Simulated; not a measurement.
Base system: a 12-atom supercell of ZrB2 (space group P6/mmm, No. 191; a = 3.168 Å, c = 3.550 Å) at its relaxed geometry.

Calculations: plane-wave PAW DFT at the r2SCAN level (unnamed code 500 eV), no spin-orbit coupling.

For the base:

| Quantity | Result |
|---|---|
| Pressure | 0.0 GPa |
| Mean distance from the defect site to its nearest host atoms | 2.55 Å |

Now apply this change: a neutral Al on a Zr site (arrangement B), atoms relaxed at fixed cell, starting from a slightly rattled geometry.

Tabulated Pauling electronegativity and covalent radius: Zr 1.33, 1.75 Å; Al 1.61, 1.21 Å.

Question: Predict the new pressure, mean distance from the defect site to its nearest host atoms and largest displacement of a host atom from its site in the perfect cell.

Answer: The pressure goes from zero to -8.9 GPa; the mean distance from the defect site to its nearest host atoms decreases by 0.02 Å (2.55 Å → 2.53 Å); the largest displacement of a host atom from its site in the perfect cell amounts to 0.02 Å.

In so small a cell the defect repeats every few ångströms: this is an ordered compound, not a dilute defect. All final runs are without spin polarisation. The defect cell is not spin-polarised.
